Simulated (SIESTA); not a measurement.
# Convergence series on Co2O3F (Cmcm, 12 atoms in the cell)

```yaml
crystal:
  lattice:
    - [3.02038, -3.15170, 0.00000]
    - [3.02038, 3.15170, 0.00000]
    - [0.00000, 0.00000, 5.91556]
  atoms:
    - { symbol: Co, position: [0.00000, 0.00000, 0.00000], spin: 3.0 }
    - { symbol: Co, position: [0.00000, 0.00000, 0.50000], spin: 3.0 }
    - { symbol: Co, position: [0.52480, 0.47520, 0.25000], spin: 3.0 }
    - { symbol: Co, position: [0.47520, 0.52480, 0.75000], spin: 3.0 }
    - { symbol: O, position: [0.19145, 0.80855, 0.75000] }
    - { symbol: O, position: [0.80855, 0.19145, 0.25000] }
    - { symbol: O, position: [0.30564, 0.30564, 0.00000] }
    - { symbol: O, position: [0.69436, 0.69436, 0.00000] }
    - { symbol: O, position: [0.69436, 0.69436, 0.50000] }
    - { symbol: O, position: [0.30564, 0.30564, 0.50000] }
    - { symbol: F, position: [0.21964, 0.78036, 0.25000] }
    - { symbol: F, position: [0.78036, 0.21964, 0.75000] }
```
(The spins are starting values, not results.)

Method: GGA PBEsol, numerical atomic orbitals DZP, PseudoDojo PBEsol standard norm-conserving potentials (rewritten from UPF to PSML) (SIESTA).

The starting cell comes from a database of computed structures (which also holds hypothetical and non-ambient phases and stackings), without a prior relaxation at this level. The magnetic order is the one reached from the typed start; others were not searched systematically. Values carry the incompleteness of an atom-centred basis. In the base run, with a pressure of about -11 GPa the cell is away from its equilibrium volume at this level.

Held fixed: XC.functional = GGA; XC.authors = PBEsol; potentials = PseudoDojo PBEsol standard; PAO.BasisSize = DZP; PAO.EnergyShift = 0.01 Ry; MeshCutoff = 350 Ry; OccupationFunction = FD; ElectronicTemperature = 1578.21 K; Spin = polarized; MaxSCFIterations = 150; SCF.Mixer.Method = Broyden; SCF.Mixer.Weight = 0.1; SCF.Mixer.History = 6; SCF.DM.Tolerance = 1.0E-05.

The magnetic state is not the same in all runs (site moments differ, or a search went on to a lower state), so steps between rows are not convergence errors alone.

One setting was refined from run 1 to run 7; energies are per atom, relative to the last run.

```
run  ΔF (meV/atom)  pressure (GPa)  largest force (eV/Å)  size of the net moment (μB/atom)  iterations
---  -------------  --------------  --------------------  --------------------------------  ----------
1             77.4          -10.17                 0.876                              0.61          44
2            -18.4          -11.76                 1.437                              0.41         112
3             0.55          -10.52                 0.806                              0.47          52
4            -1.43          -10.97                 0.817                              0.45          48
5             0.26          -10.70                 0.786                              0.47          48
6            -0.04          -10.72                 0.788                              0.46          49
7             0.00          -10.75                 0.790                              0.46          46
```

The setting refined is kgrid.MonkhorstPack, over 1 1 1, 2 2 1, 2 2 2, 3 3 2, 4 4 3 (the base run), 5 5 4, 6 6 5. The base run's mesh (it stands for a supercell whose shortest vector is 17 Å) is close to converged at this electronic temperature: its energy is 0.26 meV/atom from that of the densest mesh.
